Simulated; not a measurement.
# Ru, response to strain

Base system: Ru in the hcp (Mg type) structure (space group P6_3/mmc, No. 194; a = 2.704 Å, c = 4.263 Å; relaxed with 0.1 eV smearing). Axes: x lies along a and z along c of the hexagonal cell.

Strains are applied to the cell and any free atomic positions relax.

Calculations: r2SCAN (plane waves to 500 eV, PAW, no SOC).

Candidates:
(a) uniaxial strain ε_zz = +0.50 %
(b) uniaxial strain ε_zz = +2.50 %
(c) uniaxial strain ε_zz = +3.00 %
(d) uniaxial strain ε_zz = +1.00 %
(e) uniaxial strain ε_zz = +1.50 %

Notes on the quantities. energy relative to the base: free energy F.

Problem. Order them by energy relative to the base, lowest first.

Solution. (a) uniaxial strain ε_zz = +0.50 % (+0.7 meV/atom), (d) uniaxial strain ε_zz = +1.00 % (+2.8 meV/atom), (e) uniaxial strain ε_zz = +1.50 % (+6.2 meV/atom), (b) uniaxial strain ε_zz = +2.50 % (+17 meV/atom), (c) uniaxial strain ε_zz = +3.00 % (+24 meV/atom)

Whether these cells are dynamically stable was not tested. All final runs are without spin polarisation.

The program is a first-principles code.
